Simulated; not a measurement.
The reference is CdGeAs$_{2}$ in the chalcopyrite structure (space group I-42d, No. 122; a = 5.874 Å, c = 11.226 Å). Axes: x, y, z lie along a, b, c of the conventional cell.

All numbers come from DFT with LDA, PAW potentials and a 420 eV plane-wave cutoff, scalar-relativistic without spin-orbit coupling.

The change: the cell is compressed by 1.50 % along z with no lateral relaxation, atoms relaxed at fixed cell.

Q: Predict the stress tensor and what it implies for the stiffness.

A: Stress of the strained cell less that of the base (GPa, compression positive):
```
   0.83    0.00    0.00
   0.00    0.83    0.00
   0.00    0.00    1.33
```

Then −Δσ_ii/ε with ε = -0.0150 gives secant stiffness values (nonlinear terms included at this strain): C33 ≈ 88 GPa, C13 ≈ 55 GPa and C23 ≈ 55 GPa.

No phonon test of stability was made.
